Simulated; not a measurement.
Structures of equal composition on the (100) surface of silicon: 1 pair of surface atoms bonded, Ge on all surface atoms, H on every dangling bond; 1 pair of surface atoms bonded, Ge on all atoms bonded under the surface atoms, H on every dangling bond. The slabs share one bottom face, and each structure is named by its start. These are constructed structures in small cells; real faces may alloy, dewet or reconstruct in larger ones, and not all known structures of the face are among them. Slabs of 20 Si and Ge atoms in a 2x1 cell, Fermi-Dirac smearing of 0.025 eV. Bottom of the slabs: surface atoms paired as on the top but without Ge, H on every dangling bond, free. Relaxed from the named starts with such symmetry as they have, on meshes of like density; energies extrapolated to zero smearing; spin only where a row says so; no spin-orbit coupling, no U.

Calculation: PBE (plane waves to 420 eV, PAW).

Question: Order them by energy per 1x1 cell (lowest first) at the level PBE.

Answer: 1 pair of surface atoms bonded, Ge on all atoms bonded under the surface atoms, H on every dangling bond (0.000 eV), 1 pair of surface atoms bonded, Ge on all surface atoms, H on every dangling bond (0.085 eV)
